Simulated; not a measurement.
HfO₂ (model structure, from the 3R-MoS2 type, R3m, No. 160)

Computed with HSE06 form with 10 % exact exchange (plane waves, PAW).

Run with plane-wave cutoff 460 eV, 10×10×10 k mesh, Fermi–Dirac smearing 0.01 eV, scalar-relativistic PAW data made under PBE.

Cell (relaxed with PBE-D3(BJ)):

```xyz
3
Lattice="1.5553 0.8979 4.8208 -1.5553 0.8979 4.8208 0.0000 -1.7959 4.8208" Properties=species:S:1:pos:R:3 pbc="T T T"
Hf     0.0000     0.0000    -0.0030
O      0.0000     0.0000    10.8042
O      0.0000     0.0000     8.4815
```

For HfO₂ (model structure, from the 3R-MoS2 type, R3m, No. 160), the band gap is 1.98 eV, the smallest direct gap on the k points sampled comes out as 2.66 eV and the direct gap at Γ is 3.28 eV.

Note: the cell keeps the symmetry of its start, so it can be a saddle point; cell and atoms aren't relaxed at this level (largest force 0.27 eV/Å, pressure 0.6 GPa).

Spin–orbit coupling is not included.

The computed numbers hold no vibrational or temperature effects.

The result took roughly 17 core-minutes.

A model structure was made by putting elements into a prototype or built by hand; it is no filed structure, need not be a known phase, and can be a saddle point held by its symmetry.

The program is a first-principles code.
